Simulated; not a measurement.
```xyz
18
Lattice="4.2144 0.0000 0.0000 -2.1072 3.6497 0.0000 0.0000 0.0000 32.0913" Properties=species:S:1:pos:R:3 pbc="T T T"
Cd     0.0000     0.0000     0.0524
S      0.0000     0.0000     2.6096
Cd     0.0000     2.4332     3.4522
S      0.0000     2.4332     6.0171
Cd     2.1072     1.2166     6.8594
S      2.1072     1.2166     9.4239
Cd     0.0000     0.0000    10.2660
S      0.0000     0.0000    12.8311
Cd     0.0000     2.4332    13.6740
Se     0.0000     2.4332    16.3495
Cd     2.1072     1.2166    17.3736
Se     2.1072     1.2166    20.0407
Cd     0.0000     0.0000    21.0659
Se     0.0000     0.0000    23.7332
Cd     0.0000     2.4332    24.7588
Se     0.0000     2.4332    27.4260
Cd     2.1072     1.2166    28.4515
Se     2.1072     1.2166    31.1182
```

Values marked by level come from PBE (plane waves to 420 eV, PAW); HSE06 (plane waves to 420 eV, PAW); HSE06 with spin-orbit coupling (plane waves to 420 eV, PAW). Geometries and values that name no level are of the first. Values not marked SOC have no spin–orbit coupling; PBE gaps are too small against experiment. Its k-point mesh 9×9×1, Fermi–Dirac width 0.01 eV. HSE06 ran on meshes of its own (6×6×1, 6×6×2); its edges and gaps are taken over the mesh and over extra points off it, mostly where PBE has its edges.

This cell holds two materials in layers. Name them, and give the cell's gap and the valence band offset between them.

A (111) superlattice of 4 double layers of CdS and 5 of CdSe (both in the zinc blende type), in-plane lattice that of InP; the cell holds Cd9S4Se5 (CdS and CdSe held in this type, which need not be the stable form). Offsets are the edge of CdSe less that of CdS.
| Item | Value |
|---|---|
| strain of bulk CdS held on this lattice, in plane and along the normal | +0.56 %, then -0.47 % |
| strain of bulk CdSe held on this lattice, in plane and along the normal | -3.81 %, then +3.19 % |
| PBE gap of the superlattice over the mesh and listed points off it | 0.47 eV |
| slope of the mean potential energy in CdS | +1.0 MV/cm × e |
| slope of the mean potential energy in CdSe | -0.7 MV/cm × e |
| HSE06 gap of the superlattice over the mesh and listed points off it | 1.37 eV |
| HSE06+SOC gap of the superlattice over the mesh and listed points off it | 1.23 eV |
| valence offset, CdSe less CdS (PBE) | +0.58 eV |
| valence offset, CdSe less CdS (HSE06 edges on the PBE line-up) | +0.65 eV |
